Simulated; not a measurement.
Base system: MgTe in the wurtzite structure (space group P6_3mc, No. 186).

```
MgTe
1.0
    4.60888     0.00000     0.00000
   -2.30444     3.99141     0.00000
    0.00000     0.00000     7.50008
Mg Te
2 2
Direct
  0.33333   0.66667   0.99978
  0.66667   0.33333   0.49978
  0.33333   0.66667   0.37622
  0.66667   0.33333   0.87622
```

Cartesian axes are those of the cell as printed.

Computed with PBE (PAW; 420 eV plane waves; scalar-relativistic without spin-orbit coupling).

Perturbation: an isotropic linear strain of +3.00 %; the atoms relax in the strained cell.

Question: Predict the stress tensor and what it implies for the stiffness.

Answer: Stress of the strained cell less that of the base (GPa, compression positive):
```
  -2.50    0.00    0.00
   0.00   -2.50    0.00
   0.00    0.00   -2.49
```

Then B = −ΔP/(ΔV/V₀) with ΔV/V₀ = 0.0927 gives secant stiffness values (nonlinear terms included at this strain): B (at held cell shape, above the free-shape value) ≈ 27 GPa.

As a check, the harmonic strain energy −½ V₀ Δσ:ε is 24 meV/atom; the computed energy rise is 27 meV/atom.

No phonon test of stability was made.
